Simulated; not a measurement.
A calculation on GaSe (P-6m2, No. 187) returned lattice constant a 3.772 Å, lattice parameter c 15.864 Å, cohesive energy 3.49 eV/atom.

**Question.** Which level of theory produced these numbers?
A) PBE-D3(BJ)
B) LDA
C) r²SCAN+rVV10
D) PBE

**Answer.** A, PBE-D3(BJ)

The others give: LDA 3.714 Å, 15.639 Å, 4.03 eV/atom; r²SCAN+rVV10 3.755 Å, 16.064 Å, 3.54 eV/atom; PBE 3.815 Å, 18.146 Å, 3.22 eV/atom.

Unless a cell is named, each level is at its own relaxed cell (LDA 23.35, PBE 28.59, PBE-D3(BJ) 24.44, r²SCAN+rVV10 24.53 Å³/atom).

Caveats: LDA has no dispersion term either, though it tends to give short spacings of layers, chains or molecules (LDA); for a layered or molecular solid the relaxed cell lies over 5 % above the published volume, where the minimum can be shallow (PBE); the cell comes from a level without a dispersion term, which matters for the spacing of layers, chains or molecules (PBE). The program's density-functional and Hartree–Fock values are scalar-relativistic unless marked +SOC, with PAW data made under PBE.
